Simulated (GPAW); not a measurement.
A worked fit of the energy against the cutoff, with one run withheld: the (001) slab of BN (cut from a parent of space group no. 194; 4 atoms in the cell)

```xyz
4
Lattice="2.4915 0.0000 0.0000 -1.2457 2.1577 0.0000 0.0000 0.0000 17.3134" Properties=species:S:1:pos:R:3 pbc="T T T"
B      1.2457     0.7192     7.0000
B      0.0000     1.4385    10.3134
N      0.0000     1.4385     7.0000
N      1.2457     0.7192    10.3134
```

Computed with PBE, GPAW PAW datasets PBE (gpaw-data 1.0.1) (plane waves; GPAW).

Base settings: mode = pw; ecut = 900 eV; xc = PBE; kpts = 5 5 1; mesh shift (steps) = 0 0 0; occupations.name = fermi-dirac; occupations.width = 0.01 eV; nbands = -10; convergence.density = 1e-05 e/electron; convergence.energy = 1e-05 eV/electron.

The last step of the ladder, which sets the zero, is ecut = 1800 eV.

The starting cell has typed, rounded lattice constants, without a prior relaxation at this level. The slab is cut from that crystal, and its faces are unrelaxed. Its lattice was rescaled by up to half a per cent. Spin polarisation is off, though cut faces can carry moments.

An empirical form for the window shown: the miss falls exponentially with the largest wave vector, which goes as √cutoff: ln(ΔF) = a + b·√cutoff.

```
ecut    √cutoff (√eV)  F less the last step's (meV/atom)  ln of it
------  -------------  ---------------------------------  --------
450 eV         21.213                             583.10     6.368
540 eV         23.238                                  ?         ?
630 eV         25.100                              69.49     4.241
765 eV         27.659                              14.58     2.680
900 eV         30.000                               3.99     1.384
```

Question: Fit the line to the 4 rows given and predict the withheld one.

Answer: Means: x̄ = 25.993, ȳ = 3.6683. Σ(x − x̄)(y − ȳ) = -24.22 and Σ(x − x̄)² = 42.48, so b = -0.5701 and a = ȳ − b·x̄ = 18.487; ΔF halves for each 1.22 in √cutoff. The largest residual of the fitted rows is 0.064. At x = 23.238 the line gives 5.239, that is 188 meV/atom. The run gave 201.33 meV/atom, a miss of 13.33 meV/atom (7 %). The table is a window of a longer ladder. The rows were chosen because the form fits them, the withheld one included, so this shows the method and is no test of the form.

Left out of this page: 2 runs of the series outside the window shown, repeating another row's setting, or not comparable.
